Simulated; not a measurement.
Base system: CaS in the rock salt structure (space group Fm-3m, No. 225; a = 5.6332 Å). Axes: x, y, z lie along the cube axes.

Computed with plane-wave PAW DFT at the PBEsol level (unnamed code 420 eV), spin-orbit coupling left out.

The change: a pure shear with ε_xy = ε_yx = 0.0171, atoms relaxed at fixed cell.

Question: Predict the stress tensor and what it implies for the stiffness.

Answer: Stress of the strained cell less that of the base (GPa, compression positive):
```
   0.02   -1.16    0.00
  -1.16    0.02    0.00
   0.00    0.00   -0.03
```

Then −Δσ/γ with γ = 2ε = 0.0342 gives secant stiffness values (nonlinear terms included at this strain): C66 ≈ 34 GPa.

No phonon test of stability was made.
